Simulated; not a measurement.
System: rock-salt ZnO (high-pressure phase). Method: LDA (PAW).

Numerical settings: plane-wave cutoff 520 eV, 14×14×14 k mesh, Fermi–Dirac smearing 0.01 eV, scalar-relativistic PAW data made under PBE.

Equation-of-state points:

```tsv
V (Å³/atom)	E − E_lowest (meV/atom)	P (GPa)
8.782	24.45	14.80
8.969	10.45	9.31
9.155	2.52	4.40
9.342	0.00	0.00
9.529	2.34	-3.93
9.716	9.02	-7.46
9.903	19.59	-10.61
```

Task: What bulk modulus B0 and pressure derivative B′ does a third-order Birch–Murnaghan fit give?

Result: V0 = 9.342 Å³/atom, B0 = 208 GPa, B′ = 4.5 (fit to the energies at full precision).

Note: the relaxation could not lower the start's symmetry, so the cell can be a saddle point above a distorted one.

Static lattice: no zero-point or thermal effects.

It cost about 28 core-seconds (a rough figure) of CPU time.
